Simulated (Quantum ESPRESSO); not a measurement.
Quantum ESPRESSO run on Ge (I4_1/amd, 2 atoms in the cell): zone-centre phonon calculation.

Method: LDA (PZ), PSlibrary ultrasoft (LDA) pseudopotentials (plane waves; Quantum ESPRESSO).

```xyz
2
Lattice="-2.5668 2.5668 1.3932 2.5668 -2.5668 1.3932 2.5668 2.5668 -1.3932" Properties=species:S:1:pos:R:3 pbc="T T T"
Ge     2.5668     0.0000     0.6966
Ge     0.0000     0.0000     1.3932
```

Reference input (self-consistent single point, DFT, LDA (PZ), plane waves, PSlibrary ultrasoft (LDA) pseudopotentials): ecutwfc = 30 Ry; ecutrho = 180 Ry; occupations = smearing; smearing = fermi-dirac; degauss = 0.0073499 Ry; potentials = {Ge: Ge.pz-n-rrkjus_psl.1.0.0.UPF}; K_POINTS = automatic 13 13 13 0 0 0; conv_thr = 1e-09 Ry; mixing_beta = 0.7. This run's input differs from it in these lines:

```diff
@@ -15,3 +15,3 @@
   smearing = 'fermi-dirac',
-  degauss = 0.0073499,
+  degauss = 0.0036749,
 /
```

Step 2 (ph.x):

```fortran
phonons at the zone centre
&inputph
  outdir = './tmp',
  tr2_ph = 1.0d-14,
  fildyn = 'dyn.G',
/
0.0 0.0 0.0
```

Step 3 (dynmat.x):

```fortran
&input
  fildyn = 'dyn.G',
  asr = 'simple',
/
```

Log, with long lists cut:

Output of step 1:

```
     Self-consistent Calculation

     iteration #  1     ecut=    30.00 Ry     beta= 0.70

     Threshold (ethr) on eigenvalues was too large:
     Diagonalizing with lowered threshold

     total energy              =     -23.72772198 Ry
     estimated scf accuracy    <       0.00581563 Ry

     iteration #  2     ecut=    30.00 Ry     beta= 0.70

     total energy              =     -23.72778635 Ry
     estimated scf accuracy    <       0.00040922 Ry

     iteration #  3     ecut=    30.00 Ry     beta= 0.70

     total energy              =     -23.72779644 Ry
     estimated scf accuracy    <       0.00000190 Ry

     iteration #  4     ecut=    30.00 Ry     beta= 0.70

     total energy              =     -23.72779699 Ry
     estimated scf accuracy    <       0.00000002 Ry

     iteration #  5     ecut=    30.00 Ry     beta= 0.70
     End of self-consistent calculation

     Number of k-points >= 100: set verbosity='high' to print the bands.

     the Fermi energy is     7.5187 ev

!    total energy              =     -23.72779700 Ry
     estimated scf accuracy    <          3.5E-10 Ry
     smearing contrib. (-TS)   =      -0.00041108 Ry
     internal energy E=F+TS    =     -23.72738592 Ry

     convergence has been achieved in   5 iterations

     Forces acting on atoms (cartesian axes, Ry/au):

     atom    1 type  1   force =     0.00000000    0.00000000    0.00000000
     atom    2 type  1   force =     0.00000000   -0.00000000    0.00000000

     Total force =     0.000000     Total SCF correction =     0.000000

          total   stress  (Ry/bohr**3)                   (kbar)     P=      -18.65
  -0.00015854   0.00000000   0.00000000          -23.32        0.00        0.00
   0.00000000  -0.00015854   0.00000000            0.00      -23.32        0.00
   0.00000000   0.00000000  -0.00006320            0.00        0.00       -9.30

   JOB DONE.
```

Output of step 2:

```
     Reading xml data from directory:

     ./tmp/pwscf.save/

     G-vector sticks info
     --------------------
     sticks:   dense  smooth     PW     G-vecs:    dense   smooth      PW
     Sum         519     343    123                10155     5453    1173

     Reading collected, re-writing distributed wavefunctions in ./tmp/

     Number and degeneracy of irreps per q-point
       N         xq(1)         xq(2)         xq(3)   N irreps
       1   0.000000000   0.000000000   0.000000000       4
        1   2   1   2

     Calculation of q =    0.0000000   0.0000000   0.0000000

     phonons at the zone centre

     bravais-lattice index     =            0
     lattice parameter (alat)  =       7.3475  a.u.
     unit-cell volume          =     247.7708 (a.u.)^3
   [... lines left out ...]
     Using radial grid of 1207 points,  4 beta functions with:
     Q(r) pseudized with 0 coefficients

     Mode symmetry, D_4h(4/mmm) point group:

     Atomic displacements:
     There are    4 irreducible representations

     Representation     1      1 modes -  To be done

     Representation     2      2 modes -  To be done

     Representation     3      1 modes -  To be done

     Representation     4      2 modes -  To be done

     Alpha used in Ewald sum =   1.9000
     Representation #   1 mode #   1

     Self-consistent Calculation

      iter #   1   av.it.:   3.6
      thresh= 1.000E-02 alpha_mix =  0.700 |ddv_scf|^2 =  1.240E-07

      iter #   2   av.it.:   7.4
      thresh= 3.521E-05 alpha_mix =  0.700 |ddv_scf|^2 =  3.720E-09

   [... 3 blocks of this kind left out ...]

      iter #   6   av.it.:   6.8
      thresh= 1.149E-08 alpha_mix =  0.700 |ddv_scf|^2 =  5.123E-18
     End of self-consistent calculation

     Convergence has been achieved

     Representation #   2 modes #   2   3

   [... 2 blocks of this kind left out ...]

     Self-consistent Calculation

      iter #   1   av.it.:   3.8
      thresh= 1.000E-02 alpha_mix =  0.700 |ddv_scf|^2 =  3.051E-08

      iter #   2   av.it.:   8.2
      thresh= 1.747E-05 alpha_mix =  0.700 |ddv_scf|^2 =  1.209E-09

   [... 2 blocks of this kind left out ...]

      iter #   5   av.it.:   8.1
      thresh= 3.398E-08 alpha_mix =  0.700 |ddv_scf|^2 =  4.623E-16

     End of self-consistent calculation

     Convergence has been achieved

     Number of q in the star =    1
     List of q in the star:
          1   0.000000000   0.000000000   0.000000000

     Diagonalizing the dynamical matrix

     q = (    0.000000000   0.000000000   0.000000000 )

   [... lines left out ...]
     freq (    5) =       5.015746 [THz] =     167.307268 [cm-1]
     freq (    6) =       5.015746 [THz] =     167.307268 [cm-1]
 **************************************************************************

     Mode symmetry, D_4h(4/mmm) point group:

     freq (   1-   1) =         -6.0  [cm-1]   --> A_2u X_4' M_4'  I
     freq (   2-   3) =         -6.0  [cm-1]   --> E_u  X_5' M_5'  I
     freq (   4-   4) =         66.1  [cm-1]   --> B_1g X_2  M_2   R
     freq (   5-   6) =        167.3  [cm-1]   --> E_g  X_5  M_5   R
   JOB DONE.
```

Output of step 3:

```
     diagonalizing the dynamical matrix ...

 q =      0.00000000     0.00000000     0.00000000
 **************************************************************************
     freq (    1) =      -0.000000 [THz] =      -0.000000 [cm-1]
 (  0.000000   0.000000     0.000000   0.000000     0.707107   0.000000   )
 (  0.000000   0.000000     0.000000   0.000000     0.707107   0.000000   )
     freq (    2) =       0.000000 [THz] =       0.000000 [cm-1]
 (  0.000000   0.000000     0.707107   0.000000     0.000000   0.000000   )
 (  0.000000   0.000000     0.707107   0.000000     0.000000   0.000000   )
     freq (    3) =       0.000000 [THz] =       0.000000 [cm-1]
 ( -0.707107   0.000000     0.000000   0.000000     0.000000   0.000000   )
 ( -0.707107   0.000000     0.000000   0.000000     0.000000   0.000000   )
     freq (    4) =       1.989970 [THz] =      66.378259 [cm-1]
 (  0.000000   0.000000     0.000000   0.000000    -0.707107   0.000000   )
 (  0.000000   0.000000     0.000000   0.000000     0.707107   0.000000   )
     freq (    5) =       5.018924
     Polarizability (A^3 units)
     multiply by 1.000000 for Clausius-Mossotti correction
         0.000000    0.000000    0.000000
         0.000000    0.000000    0.000000
         0.000000    0.000000    0.000000

     IR activities are in (D/A)^2/amu units

# mode   [cm-1]    [THz]      IR
    1     -0.00   -0.0000    0.0000
    2      0.00    0.0000    0.0000
    3      0.00    0.0000    0.0000
    4     66.38    1.9900    0.0000
    5    167.41    5.0189    0.0000
    6    167.41    5.0189    0.0000

   JOB DONE.
```

The run converged in 5 iterations. 

Summary of the result:
* **Free energy E − TS**: -322.8331 eV
* **Fermi level (on the code's own zero)**: 7.52 eV
* **Pressure**: -1.86 GPa
* **Zone-centre frequencies (cm⁻¹; negative means imaginary)**: 0, 0, 0, 66, 167, 167

The starting cell comes from a database of computed structures (which also holds hypothetical and non-ambient phases and stackings), without a prior relaxation at this level. Its lattice was rescaled by up to half a per cent.
